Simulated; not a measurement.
Results of revPBE (PAW) for cubic perovskite CsPbBr₃ (cubic high-temperature phase).

Numerical settings: plane-wave cutoff 520 eV, 6×6×6 k mesh, Fermi–Dirac smearing 0.01 eV, scalar-relativistic PAW data made under PBE.

Computed at the level's own relaxed cell.

Task: Give the computed Γ–Γ gap, volume per atom, lattice parameter a and pressure derivative B′ of the bulk modulus.

Result: 
- Γ–Γ gap = 5.13 eV
- volume per atom = 45.61 Å³/atom
- lattice parameter a = 6.109 Å
- pressure derivative B′ of the bulk modulus = 4.7

Note: the cell is over a tenth larger than the published one: the level's own overestimate first of all, though another phase or state, or a fault of the published cell, is possible; the relaxation could not lower the start's symmetry, so the cell can be a saddle point above a distorted one.

Spin–orbit coupling is not included; with these elements it can move the gap by several tenths of an eV or more.

Static lattice: no zero-point or thermal effects.
